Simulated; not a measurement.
## A computed series for SiS2: pressure series

The reference is SiS₂ (space group I-42d, No. 122; a = 5.556 Å, c = 8.694 Å).

Cell and atoms are relaxed at each pressure.

All numbers come from r2SCAN, no spin-orbit coupling, earlier PAW set.

```json
[
 {"pressure (GPa)": "-2", "volume per atom (Å³/atom)": "24.327"},
 {"pressure (GPa)": "0", "volume per atom (Å³/atom)": "22.366"},
 {"pressure (GPa)": "0.3", "volume per atom (Å³/atom)": "?"},
 {"pressure (GPa)": "0.7", "volume per atom (Å³/atom)": "21.845"},
 {"pressure (GPa)": "1.5", "volume per atom (Å³/atom)": "21.318"},
 {"pressure (GPa)": "3", "volume per atom (Å³/atom)": "20.469"},
 {"pressure (GPa)": "5", "volume per atom (Å³/atom)": "19.542"},
 {"pressure (GPa)": "7.5", "volume per atom (Å³/atom)": "18.668"},
 {"pressure (GPa)": "10", "volume per atom (Å³/atom)": "17.995"}
]
```

Problem. Fit the third-order Birch–Murnaghan form P(V) = (3B₀/2)[(V₀/V)^(7/3) − (V₀/V)^(5/3)]·[1 + (3/4)(B₀′ − 4)((V₀/V)^(2/3) − 1)] (squares taken in P) to the rows shown and predict the withheld row.

Solution. Least squares on the printed values gives V₀ = 22.343 Å³/atom, B₀ = 27.8 GPa, B₀′ = 4.6; this predicts 22.109 Å³/atom, and the run gives 22.139 Å³/atom, 0.030 higher.

Load acts through the strain it causes; cell and atoms are relaxed under it. Stability against distortions was not tested. No other phases were tried under pressure.
